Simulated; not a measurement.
Input:

```yaml
crystal:
  lattice:
    - [0.00933, 2.59004, 2.57401]
    - [2.59004, 0.00933, 2.57401]
    - [2.59937, 2.59937, 0.00000]
  atoms:
    - { symbol: Be, position: [0.00036, 0.00036, 0.99964] }
    - { symbol: Se, position: [0.24964, 0.24964, 0.25036] }
```

Level of theory: r2SCAN with spin-orbit coupling, rigid bands (plane waves, PAW). Condition of this run: uniaxial stress along [110] of -1 GPa (compression positive) (the target of the relaxation). Cell: cell and atoms relaxed with r2SCAN, then loaded as said.

What conductivity effective mass do dilute electrons have at 300 K?

0.30 (x), 0.30 (y), 0.56 (z) mₑ.

What conductivity effective mass do dilute holes have at 300 K?

0.60 mₑ from the conductivity along each of x, y and z. This isn't isotropic: the load adds a negative xy term to the conductivity, so holes are heavier along [110] and lighter along [1-10].

And the band gap?

2.94 eV at this level; semilocal functionals usually fall short of the measured gap.

Rigid bands, one relaxation time for all states, no polarons.
